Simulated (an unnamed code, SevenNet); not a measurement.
# HgTe (P3₁21, No. 152, 6 atoms in the cell; start mp-358; a measured phase of this formula has another space group): properties by level of theory

```tsv
level (code)	equilibrium lattice constant a (Å)	lattice parameter c (Å)
SevenNet-0	[?]	[?]
SevenNet-l3i5	[?]	[?]
LDA (unnamed code)	4.438	[?]
PBE (unnamed code)	4.745	[?]
```

**Question.** What belongs in the gaps?

**Answer.** 
- SevenNet-0, equilibrium lattice constant a (Å): 4.629
- SevenNet-0, lattice parameter c (Å): 10.712
- SevenNet-l3i5, equilibrium lattice constant a (Å): 4.690
- SevenNet-l3i5, lattice parameter c (Å): 10.459
- LDA (unnamed code), lattice parameter c (Å): 10.064
- PBE (unnamed code), lattice parameter c (Å): 10.403

Caveats: the relaxation could not lower the start's symmetry, so the cell can be a saddle point above a distorted one (SevenNet-0, SevenNet-l3i5, PBE). The unnamed code's density-functional and Hartree–Fock values are scalar-relativistic unless marked +SOC, with PAW data made under PBE.

Static lattice: no zero-point or thermal effects.

A start named mp-… is a Materials Project structure, which need not be a measured phase.
